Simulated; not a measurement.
Data:

```
GaN
1.0
    0.03252     2.27425     2.27425
    2.27425     0.03252     2.27425
    2.30677     2.30677     0.00000
Ga N
1 1
Direct
  0.00198   0.00198   0.99802
  0.24802   0.24802   0.25198
```

No spin polarisation.

All numbers come from PBE (PAW; 420 eV plane waves; no SOC). k-mesh 12×12×12 (Γ-centred); smearing 0.05 eV (Fermi–Dirac).

Q: What is the computed gap character?

A: Direct at Γ.

Q: What is the computed space group?

A: Imm2 (No. 44).

The cells carry an imposed strain or load. Whether these cells are dynamically stable was not tested. The cell was made from GaN in the zinc blende structure (space group F-43m, No. 216) by this change: tensor shear ε_xy = +1.43 %. This is not the structure that GaN has at room temperature and ambient pressure.
